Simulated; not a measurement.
# O2 on monolayer 1T SnS2, one in a 2x2 cell, started at the site 'bridge S-S (span 3.7 Å)'

Host crystal: monolayer 1T SnS2, with a band gap (PBE, scalar-relativistic without spin-orbit coupling).

Method: PBE with D3(BJ) dispersion (plane waves to 420 eV, PAW).

Model: 14-atom slab, 3x3x1 mesh, Fermi-Dirac 0.01 eV, dipole correction, 1 atoms held, the rest relaxed; no symmetry held; spin-polarised from one start with parallel moments (other orders not tried), ending with about 2.0 μB a cell; orders that need a larger cell were not tried, no spin-orbit, no U. At the end no host atom lies within bonding distance. In D3-corrected PBE it is, or lies within 0.03 eV of, the lowest of the starts that converged.

- adsorption energy against O2(g) = -0.090 eV
- gap of the slab on its k-mesh = 1.59 eV
- highest filled level below the top vacuum level = 6.81 eV
- change of the step from the bottom to the top vacuum level, against the clean slab = -0.027 eV
- energy released by relaxation = 2.00 eV
- height of the binding atom over the mean of the host atoms within 0.3 Å of the top one = 3.089 Å
- magnetic moment of the cell = 2.00 μB
- nearest host atoms of the binding atom = S at 3.59 Å, S at 3.63 Å, S at 4.33 Å
- largest move of a host atom = 0.01 Å
- caution = the clean host was not checked against rearrangement in a larger or rattled cell
- cost = very roughly 19 core-minutes

A negative adsorption energy means that the adsorbate is more stable on the surface than in its reference.
